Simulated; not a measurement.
**Pulling apart bcc Mo on a (100) plane**

A periodic column of 8 atoms of bcc Mo on a (100) plane, 12.6 Å high with a cross-section of 9.99 Å², is opened rigidly by δ between two planes (Mo and Mo) that lie 1.58 Å apart in the crystal; no atom relaxes. E is the energy per area over the closed crystal. It reaches 6.78 J/m² at δ = 3.5 Å and 6.999 J/m² at 7 Å, which is taken as W, the work of separation into unrelaxed faces. Rose's binding relation, made for metals, has E = W·[1 - (1 + t)·exp(-t)] with t = δ/λ, so each row gives a t, and t should be a line through zero in δ. At large t a small error in W moves t much: 1 % in W is about 0.05 at t = 3. Calculation: PBE (plane waves to 420 eV, PAW). All rows share a 13×13×4 k mesh and Fermi-Dirac smearing of 0.1 eV (energies taken to zero smearing), without spin polarisation or spin-orbit coupling.

| δ (Å) | t | E (J/m²) |
|---|---|---|
| 0.30 | 0.46 | 0.545 |
| 0.45 | 0.69 | 1.057 |
| 0.60 | 0.91 | 1.629 |
| 0.80 | 1.22 | 2.411 |
| 1.00 | 1.52 | 3.153 |
| 1.70 | ? | ? |

The 5 complete rows are fitted with a straight line, t against δ. With u = δ - 0.63, the rows have u = -0.33000, -0.18000, -0.03000, 0.17000, 0.37000. Means: u 0, t 0.960. About the means, the sum of products is 0.46650 and the sum of squares of u is 0.30800; the slope is their ratio. Least squares gives t = 0.960 + 1.515·u. Residuals (row less fit): 0.000, 0.003, -0.005, 0.002, -0.001; standard error 0.003 (degrees of freedom: 3). The slope gives λ = 0.66 Å, and the line's value at δ = 0 is 0.01, where the relation has zero. The relation's largest opening stress is W/(e·λ) = 6.999/(2.718 × 0.66) × 10 = 39 GPa; the steepest step between computed openings has 39 GPa.

Predict the withheld t at δ = 1.70 from the fit, and compare with the calculation.

u = 1.07000, so t = 0.960 + 1.515 × 1.07000 = 2.581. The calculation gives 2.59, 0.009 above the prediction (0.4 % of the range of t in the table). The row lies outside the fitted rows, so this is an extrapolation.

 Openings of 0.15, 1.3, 2.2 and 2.8 Å were run too and aren't shown. Only series are tabulated where E rises all the way to W of 0.6 J/m² or more and the shown t lie near a line through zero, so the table doesn't show how often the relation holds.

In energy, the predicted t means E = 6.999 × [1 - (1 + 2.58)·exp(-2.58)] = 5.10 J/m², against 5.11 J/m² from the run.

Each row is one calculation, so residuals can be the form's limits or numerical noise.
